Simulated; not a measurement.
Ru on the Mo site in bcc Mo (start: the Mo site; 54-site cell, 4×4×4 shifted sampling), host crystal and elements as references (Δμ(Mo) = 0.00 eV, Δμ(Ru) = 0.00 eV; Ru taken from its element, since no compound that bounds it was computed at this level; only phases computed here count, gases as isolated molecules at 0 K). These are PBE, PAW (plane waves to 420 eV) values and carry that method's errors. In charge state 0 (not spin-polarised) the formation energy is 0.47 eV. The crystal has 6.33 × 10^22 Mo sites per cm³.

Question: Estimate the equilibrium concentration at 1100 K in the dilute limit, leaving out vibrational entropy and degeneracy.

Answer: kT = 0.0948 eV; c = N exp(−E_f / kT) = 6.33 × 10^22 × exp(−5.0) ≈ 4 × 10^20 cm^-3. An error of 0.2 eV in E_f moves this by a factor of 8.
